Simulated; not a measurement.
**Amorphous Al32O24N16**

A CHGNet melt-quench gave the starting glass, which DFT then relaxed. O and N atoms were pushed apart under 1.9 Å during the dynamics, to hinder bonds among them. The hot cell started wider than the set density and was brought back towards it in steps. It is the lowest in DFT energy of 2 quenches. It is a model cell: composition and starting density were chosen by hand, and all elements were melted together. No dispersion term was used. It was annealed in between by ab initio MD, 121 steps of 2.0 fs from 1760 K.

Methods: PBE, scalar-relativistic without spin-orbit coupling; r2SCAN, scalar-relativistic without spin-orbit coupling; HSE06, scalar-relativistic without spin-orbit coupling. Geometry, pressure, stress and energy are those of the PBE run. Its sampling: a 2×2×2 Γ-centred mesh; Fermi-Dirac width 0.02 eV; no spin polarisation. Other functionals are single points at the zone centre (r2SCAN at 500 eV; exact exchange cut at the cell's faces), free to take moments where seeds were set.

The number of atoms in the cell is 72 and the density (volume relaxed, without dispersion) is 3.18 g/cm³. The volume per atom is 10.67 Å^3 and the pressure on a 2×2×2 Γ-centred mesh is 0.04 GPa. The largest force and stress component on that mesh (the relaxation ran on the zone centre alone) comes out as 0.06 eV/Å and 2.2 GPa and the gap on a 2×2×2 Γ-centred mesh (PBE) is 2.39 eV. The gap at the zone centre (PBE) is 2.38 eV. The gap at the zone centre (r2SCAN) is 2.91 eV and the gap at the zone centre (HSE06) comes out as 3.73 eV.

Neighbours within Al-Al 2.66 Å, Al-O 2.42 Å, Al-N 2.32 Å, O-O 1.58 Å, O-N 1.64 Å, N-N 1.70 Å count as bonded. Two cations that share two anions don't count as bonded, nor two that share one unless they lie closer than Al-Al 2.59 Å.

```yaml
Mean coordination of Al by anions: 4.41 (19 with 4, 13 with 5)
Mean coordination of O: 3.21 (19 with 3, 5 with 4)
Mean coordination of N: 4.00 (16 with 4)
Mean Al-O bond: 1.879 Å (spread 0.107 Å, 77 counted)
Mean Al-N bond: 1.928 Å (spread 0.086 Å, 64 counted)
```

Its density started from a set value of 3.14 g/cm³. Cooling (nominally 88 K/ps over its main leg) ran many orders faster than in experiment, which tends to leave more defects and strain. Values belong to this one cell and scatter from quench to quench. The volume was free in the relaxation, at fixed shape. Stress components on the final sampling reach 2.2 GPa.
